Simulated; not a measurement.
# Pressure series in SiO2

The parent structure is SiO₂ (space group P3_221, No. 154; a = 4.8658 Å, c = 5.3652 Å).

Cell and atoms are relaxed at each pressure.

Level of theory: LDA, no spin-orbit coupling.

| change | electron mass | volume per atom | band gap |
|---|---|---|---|
| base | 0.50 mₑ (at Γ) | 12.22 Å³ | 5.83 eV |
| pressure −2 GPa | 0.51 mₑ (at Γ) | 13.15 Å³ | 5.60 eV |
| pressure −1 GPa | 0.50 mₑ (at Γ) | … | … |
| pressure 0.9 GPa | 0.49 mₑ (at Γ) | 11.93 Å³ | 5.91 eV |
| pressure 2.1 GPa | 0.48 mₑ (at Γ) | 11.61 Å³ | 6.00 eV |
| pressure 4.5 GPa | 0.48 mₑ (at Γ) | 11.09 Å³ | 6.17 eV |
| pressure 30 GPa | 0.44 mₑ along c, 0.47 mₑ across (at Γ) | … | 6.93 eV |

Problem. Some entries are withheld; estimate them.

Solution. 
- pressure −1 GPa, volume per atom: 12.62 Å³
- pressure −1 GPa, band gap: 5.73 eV
- pressure 30 GPa, volume per atom: 8.62 Å³

Load acts through the strain it causes; cell and atoms are relaxed under it. Masses are band curvatures over ±0.01 Å⁻¹ around the edge. No phonon test of stability was made. No other phases were tried under pressure.
